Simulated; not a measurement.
# A computed series for CsSnI3: response to strain

Start from CsSnI$_{3}$ (space group P4/mbm, No. 127; a = 8.536 Å, c = 6.220 Å). Axes: x, y, z lie along a, b, c of the conventional cell.

Strains are applied to the cell and any free atomic positions relax; under biaxial strain the out-of-plane vector relaxes too.

All numbers come from an electronic-structure code, PBEsol, PAW, cutoff 420 eV, no spin-orbit coupling.

Notes on the quantities. pressure: mean of the normal stresses, compression positive.

| variant | pressure | volume per atom | electron mass |
|---|---|---|---|
| base | 0.00 GPa | 45.32 Å³ | – |
| biaxial strain +1.34 %, plane normal [001], relaxed out of plane | -0.28 GPa | 46.26 Å³ | – |
| isotropic strain +0.26 % | -0.14 GPa | 45.68 Å³ | 0.028 mₑ along k, 0.75 mₑ across (at Z) |
| isotropic strain +0.37 % | -0.20 GPa | 45.83 Å³ | 0.029 mₑ along k, 0.75 mₑ across (at Z) |
| isotropic strain +2.42 % | -1.08 GPa | 48.70 Å³ | 0.041 mₑ along k, 0.76 mₑ across (at Z) |

Spin-orbit coupling, missing from the scalar runs, can matter with I. The levels and masses belong to the bands next to the band gap. Effective masses come from finite differences of ±0.01 Å⁻¹. Along k means along the line from Γ to the band edge. Stability against distortions was not tested.
